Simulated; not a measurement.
An H-capped wurtzite CdS nanowire along [0001], 12 atoms a period besides the caps, off equilibrium:

```xyz
24
Lattice="18.5000 0.0000 0.0000 0.0000 19.5000 0.0000 0.0000 0.0000 6.8500" Properties=species:S:1:pos:R:3 pbc="T T T"
Cd     7.1450     8.5347     0.0000
S      7.1450     8.5347     2.5756
Cd     7.1450    10.9653     3.4250
S      7.1450    10.9653     6.0006
Cd     9.2500     7.3194     3.4250
S      9.2500     7.3194     6.0006
Cd     9.2500    12.1806     0.0000
S      9.2500    12.1806     2.5756
Cd    11.3550     8.5347     0.0000
S     11.3550     8.5347     2.5756
Cd    11.3550    10.9653     3.4250
S     11.3550    10.9653     6.0006
H      5.6898     7.6945     6.2628
H      6.0086     7.8786     3.0342
H      5.6898    11.8055     2.8378
H      6.0086    11.6214     6.4592
H      9.2500     5.6390     2.8378
H      9.2500     6.0072     6.4592
H      9.2500    13.8610     6.2628
H      9.2500    13.4928     3.0342
H     12.8102     7.6945     6.2628
H     12.4914     7.8786     3.0342
H     12.8102    11.8055     2.8378
H     12.4914    11.6214     6.4592
```

The numbers are results of PBE (plane waves to 420 eV, PAW), not measurements. Mesh 1×1×6. No spin polarisation. Periodic along z alone, with about 11 Å of vacuum beside it. An idealised model, cut from the bulk lattice. Fermi–Dirac width 0.02 eV.

Problem. What forces act on the atoms (eV/Å, in the order given)?

Solution. 
```csv
atom,Fx,Fy,Fz
Cd1,-1.443,-0.833,-0.373
S2,-0.142,-0.082,0.506
Cd3,-1.443,0.833,-0.373
S4,-0.142,0.082,0.506
Cd5,0.000,-1.666,-0.373
S6,0.000,-0.164,0.506
Cd7,0.000,1.666,-0.373
S8,0.000,0.164,0.506
Cd9,1.443,-0.833,-0.373
S10,0.142,-0.082,0.506
Cd11,1.443,0.833,-0.373
S12,0.142,0.082,0.506
H13,0.282,0.163,0.095
H14,0.751,0.434,-0.228
H15,0.282,-0.163,0.095
H16,0.751,-0.434,-0.228
H17,0.000,0.326,0.095
H18,0.000,0.867,-0.228
H19,0.000,-0.326,0.095
H20,0.000,-0.867,-0.228
H21,-0.282,0.163,0.095
H22,-0.751,0.434,-0.228
H23,-0.282,-0.163,0.095
H24,-0.751,-0.434,-0.228
```
